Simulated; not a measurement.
A self-consistent single point of black phosphorus with displaced atoms (P1, 4 atoms in the cell) with the unnamed code.

Method of the run: PBE (plane waves, PAW; the unnamed code).

The change in words: lattice scaled by 0.98. Reference geometry:
```
P
1.0
    1.65500    -5.24000     0.00000
    1.65500     5.24000     0.00000
    0.00000     0.00000     4.38000
P
4
Direct
  0.09899   0.89867   0.91784
  0.39616   0.60133   0.41118
  0.59473   0.38986   0.58512
  0.91013   0.11014   0.08587
```

Reference input (self-consistent single point, DFT, PBE, plane waves, default PAW files): kpoints.mp_grid.grid = 5 5 4; hamiltonian.xc = pbe; hamiltonian.pseudopotentials = {kind: paw} (the program's default PAW files); scf.occupations.method = fermi_dirac; scf.occupations.width = 0.0015 Ry. This run's input differs from it in these lines:

Unnamed-code input:
```diff
@@ -2,10 +2,10 @@
   lattice:
-    - [1.65500000, -5.24000000, 0.00000000]
-    - [1.65500000, 5.24000000, 0.00000000]
-    - [0.00000000, 0.00000000, 4.38000000]
+    - [1.62190000, -5.13520000, 0.00000000]
+    - [1.62190000, 5.13520000, 0.00000000]
+    - [0.00000000, 0.00000000, 4.29240000]
   atoms:
-    - { symbol: P, position_ang: [1.65112234, 4.19035988, 4.02012606] }
-    - { symbol: P, position_ang: [1.65083768, 1.07508556, 1.80096402] }
-    - { symbol: P, position_ang: [1.62948983, -1.07352928, 2.56282122] }
-    - { symbol: P, position_ang: [1.68855016, -4.19191616, 0.37609308] }
+    - { symbol: P, position_ang: [1.61809989, 4.10655268, 3.93972354] }
+    - { symbol: P, position_ang: [1.61782092, 1.05358385, 1.76494474] }
+    - { symbol: P, position_ang: [1.59690003, -1.05205869, 2.51156480] }
+    - { symbol: P, position_ang: [1.65477916, -4.10807784, 0.36857122] }
 kpoints:
```

Output, abridged:

```
SCF iter   1: F=—  HF=-3022.395515 eV  |F-HF|=—  |Δ(HF+E_count)|=         —  Δρ=2.24e-3  dr2=2.34e-3  ethr=1.77e-3  ⟨swp⟩=8.2  Hψ=5528  notcnv=0
all-band conjugate gradients solve this SCF's bands
preconditioner: auto → none
SCF iter   2: F=—  HF=-3022.394300 eV  |F-HF|=—  |Δ(HF+E_count)|=   1.22e-3  Δρ=1.06e-3  dr2=4.98e-4  ethr=1.17e-5  ⟨swp⟩=3.2  Hψ=1980  notcnv=0
SCF iter   3: F=—  HF=-3022.394326 eV  |F-HF|=—  |Δ(HF+E_count)|=   2.62e-5  Δρ=3.62e-4  dr2=7.73e-5  ethr=2.49e-6  ⟨swp⟩=2.5  Hψ=1237  notcnv=0
SCF iter   4: F=—  HF=-3022.394342 eV  |F-HF|=—  |Δ(HF+E_count)|=   1.63e-5  Δρ=9.04e-5  dr2=7.57e-6  ethr=3.86e-7  ⟨swp⟩=2.3  Hψ=1182  notcnv=0
SCF iter   5: F=—  HF=-3022.394343 eV  |F-HF|=—  |Δ(HF+E_count)|=   8.99e-7  Δρ=5.49e-5  dr2=7.32e-6  ethr=3.78e-8  ⟨swp⟩=2.5  Hψ=1281  notcnv=0
SCF iter   6: F=—  HF=-3022.394341 eV  |F-HF|=—  |Δ(HF+E_count)|=   1.85e-6  Δρ=1.63e-5  dr2=5.74e-7  ethr=3.66e-8  ⟨swp⟩=2.1  Hψ=1025  notcnv=0
SCF iter   7: F=-3022.394341 eV  HF=-3022.394341 eV  |F-HF|=3.64e-8  |Δ(HF+E_count)|=   1.39e-7  Δρ=4.74e-6  dr2=4.53e-8  ethr=5.00e-10  ⟨swp⟩=5.2  Hψ=4127  notcnv=0
SCF 1 converged in 7 iterations: F = -3022.394341 eV  dr2 = 4.53e-8
Free energy (F): -3022.394341 eV
Internal energy: -3022.394249 eV  (E = F + TS)
E sigma→0 (E₀):  -3022.394295 eV
Entropy (-TS):   -0.000092 eV (-0.023 meV/atom)
Fermi energy:    8.658406 eV
--- Forces (eV/Å), atoms counted from 1 ---
  atom   1  P     -0.22862774    -0.72863276     0.63802238
  atom   2  P      0.48534695     0.19113070     1.19845257
  atom   3  P      0.34670176    -0.18762130    -0.72506090
  atom   4  P     -0.60342064     0.72512095    -1.11141260
--- Stress (GPa, compression-positive) ---
       12.179966      -0.510919       0.720268
       -0.510919       7.030881       0.568240
        0.720268       0.568240       9.776382
  P = ⅓ Tr σ = 9.6624 GPa (96.624 kbar)
  The stress holds the Pulay correction. Without it, at fixed plane waves, as pw.x and ABINIT print it: P = 9.6370 GPa
```

The run converged in 7 iterations. Against the reference run the free energy rises by 45.4 meV/atom, the pressure goes from 3.69 to 9.66 GPa, the largest force goes from 0.958 to 1.458 eV/Å and the gap on the mesh goes from 0.172 to 0.193 eV. That last rise says nothing of the true gap: the Γ-centred 5 5 4 mesh misses the Z point, where black phosphorus has its band edges, and its gap shrinks under pressure.

The starting cell has typed, rounded lattice constants, without a prior relaxation at this level. Its atoms were displaced at random from the sites of space group no. 64. For this run, on top of that: lattice scaled by 0.98. With a pressure of about 10 GPa the cell is away from its equilibrium volume at this level. Forces in this geometry exceed 1 eV/Å. The unnamed code's pressure includes its estimate of the finite-basis (Pulay) stress.
